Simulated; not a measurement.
**A computed series for TaC: response to strain and stress**

The reference is TaC in the rock salt structure (space group Fm-3m, No. 225; a = 4.462 Å; relaxed with 0.1 eV smearing). Axes: x, y, z lie along the cube axes.

Atoms relax in every strained cell; under biaxial strain the out-of-plane vector relaxes, under stress the whole cell.

All numbers come from r2SCAN, scalar-relativistic without spin-orbit coupling.

Notes on the quantities. energy relative to the base: free energy F.

| case | space group | volume per atom | energy relative to the base |
|---|---|---|---|
| base | Fm-3m (No. 225) | 11.11 Å³ | 0 meV/atom |
| biaxial strain −3.51 %, plane normal [001] | ___ | 10.48 Å³ | +81 meV/atom |
| biaxial strain −0.66 %, plane normal [001] | I4/mmm (No. 139) | 10.99 Å³ | +2.6 meV/atom |
| biaxial strain −4.02 %, plane normal [110] | Immm (No. 71) | 10.52 Å³ | ___ |
| biaxial strain +1.73 %, plane normal [111] | R-3m (No. 166) | ___ | +13 meV/atom |
| biaxial strain +4.61 %, plane normal [111] | R-3m (No. 166) | 11.78 Å³ | +88 meV/atom |
| isotropic strain +1.74 % | Fm-3m (No. 225) | 11.70 Å³ | +30 meV/atom |
| isotropic strain +5.07 % | Fm-3m (No. 225) | 12.88 Å³ | +0.232 eV/atom |
| 8 GPa uniaxial compression along x | I4/mmm (No. 139) | 11.02 Å³ | +2.9 meV/atom |
| tensor shear ε_xy = −2.13 % | Immm (No. 71) | 11.10 Å³ | ___ |

Q: What belongs in the blanks?

A: 
- biaxial strain −3.51 %, plane normal [001], space group: I4/mmm (No. 139)
- biaxial strain −4.02 %, plane normal [110], energy relative to the base: +87 meV/atom
- biaxial strain +1.73 %, plane normal [111], volume per atom: 11.36 Å³
- tensor shear ε_xy = −2.13 %, energy relative to the base: +12 meV/atom

Relaxations keep the symmetry that start and load share; stability was not tested. So far from ambient conditions the real material may have changed phase.
